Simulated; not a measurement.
**BeSe: response to strain**

Consider BeSe in the zinc blende structure (space group F-43m, No. 216; a = 5.178 Å). Axes: x, y, z lie along the cube axes.

Strains are applied to the cell and any free atomic positions relax; under biaxial strain the out-of-plane vector relaxes too.

Level of theory: Kohn–Sham DFT with the PBE functional, run with PAW and 420 eV plane waves, no spin-orbit coupling.

Candidates:
(a) biaxial strain −2.08 %, plane normal [111], relaxed out of plane
(b) biaxial strain −0.83 %, plane normal [111], relaxed out of plane
(c) biaxial strain +2.08 %, plane normal [111], relaxed out of plane

Notes on the quantities. in-plane stress: mean in-plane stress (compression positive).

Task: Order them by in-plane stress, highest first.

Result: (a) biaxial strain −2.08 %, plane normal [111], relaxed out of plane (+4.1 GPa), (b) biaxial strain −0.83 %, plane normal [111], relaxed out of plane (+1.6 GPa), (c) biaxial strain +2.08 %, plane normal [111], relaxed out of plane (-3.5 GPa)

No phonon test of stability was made.
